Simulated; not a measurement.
Base system: a 9-atom supercell of PbI₂ in the CdI2 type structure (space group P-3m1, No. 164; layered) at its relaxed geometry.

```
PbI2
1.0
    6.65840    -3.84423     0.00000
    0.00000     7.68845     0.00000
   -2.21947    -3.84423     6.74134
Pb I
3 6
Direct
  0.00000   0.00000   0.00000
  0.66667   0.33333   0.00000
  0.33333   0.66667   0.00000
  0.09341   0.52016   0.28024
  0.76008   0.85349   0.28024
  0.42675   0.18682   0.28024
  0.57325   0.81318   0.71976
  0.23992   0.14651   0.71976
  0.90659   0.47984   0.71976
```

All numbers come from plane-wave PAW DFT at the PBEsol-D3(BJ) level (unnamed code 420 eV), no SOC.

One neutral defect a cell, atoms relaxed at fixed cell.

One change was made to it. Results:

```json
[
 {"quantity": "pressure", "base": "0.0 GPa", "after": "1.1 GPa"},
 {"quantity": "largest displacement of a host atom from its site in the perfect cell", "base": "–", "after": "0.15 Å"}
]
```

Problem. Which of these changes matches the shifts?
(A) Si on a Pb site
(B) Li interstitial (started 2.96 Å from the nearest host atom)
(C) I interstitial (started 2.57 Å from the nearest host atom), symmetric start

Solution. B, Li interstitial (started 2.96 Å from the nearest host atom). For comparison, the pressure in the other runs: Si on a Pb site gives -1.2 GPa; I interstitial (started 2.57 Å from the nearest host atom), symmetric start gives 3.3 GPa.

The cell is small, so the values are those of an ordered compound at a high defect concentration; dilute-limit values will differ. The mesh was chosen for an insulator and is coarse for the gapless case. Defects with a symmetric start kept the site's symmetry and may sit on a saddle; the others started slightly shaken. Starting moments died away, wholly or in part, for Li interstitial (started 2.96 Å from the nearest host atom), Si on a Pb site and I interstitial (started 2.57 Å from the nearest host atom); another magnetic solution may exist.
